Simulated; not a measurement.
What isotropic strain −1.50 % does to HgTe

The reference is HgTe in the zinc blende structure (space group F-43m, No. 216; a = 6.573 Å).

Perturbation: every lattice vector is shortened by 1.50 %, atoms relaxed at fixed cell.

The values are results of r2SCAN/PAW, no spin-orbit coupling, not measurements. Γ-centred 12×12×12 mesh, Fermi–Dirac width 0.05 eV.

The volume per atom shrinks by 1.57 Å³ to 33.92 Å³ and the space group stays F-43m (No. 216). The energy rises by 9.6 meV/atom and the pressure goes from zero to 2.0 GPa. The band gap is still zero.

With Hg and Te present, leaving out spin-orbit coupling can change the band edges. No phonon test of stability was made. The final runs are not spin-polarised. The zero gap is a property of the material: zinc blende HgTe is a semimetal with inverted bands, and its highest filled and lowest empty bands touch at Γ.
